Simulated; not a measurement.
**A computed series for Sr3BiN: response to strain**

Start from Sr$_{3}$BiN in the anti-perovskite structure (space group Pm-3m, No. 221; a cell from a computed database, its experimental status unchecked).

```
Sr3BiN
1.0
    5.25048     0.00000     0.00000
    0.00000     5.25048     0.00000
    0.00000     0.00000     5.25048
Sr Bi N
3 1 1
Cartesian
  2.62524   2.62524   0.00000
  0.00000   2.62524   2.62524
  2.62524   0.00000   2.62524
  0.00000   0.00000   0.00000
  2.62524   2.62524   2.62524
```

Cartesian axes are those of the cell as printed.

Strains are applied to the cell and any free atomic positions relax; under biaxial strain the out-of-plane vector relaxes too.

Level of theory: DFT with PBE, PAW potentials and a 420 eV plane-wave cutoff, scalar-relativistic without spin-orbit coupling, earlier PAW set.

Notes on the quantities. energy relative to the base: free energy F.

| change | volume per atom | band gap | energy relative to the base |
|---|---|---|---|
| base | 28.95 Å³ | 0.29 eV | 0 meV/atom |
| biaxial strain +0.14 %, plane normal [001], relaxed out of plane | 29.01 Å³ | 0.29 eV | 0.0 meV/atom |
| biaxial strain −3.05 %, plane normal [111], relaxed out of plane | 27.58 Å³ | 0.18 eV | +19 meV/atom |
| isotropic strain −3.34 % | 26.14 Å³ | 0.12 eV | +44 meV/atom |
| isotropic strain −2.35 % | 26.96 Å³ | 0.17 eV | +21 meV/atom |
| isotropic strain +1.59 % | 30.35 Å³ | 0.19 eV | +8.4 meV/atom |
| uniaxial strain ε_zz = −2.80 % | 28.14 Å³ | 0.11 eV | +7.1 meV/atom |
| tensor shear ε_xz = +0.45 % | 28.95 Å³ | 0.28 eV | +0.3 meV/atom |

With Bi present, leaving out spin-orbit coupling can change the band edges. No phonon test of stability was made. The zero or small gap of Sr3BiN can change with the level of theory.
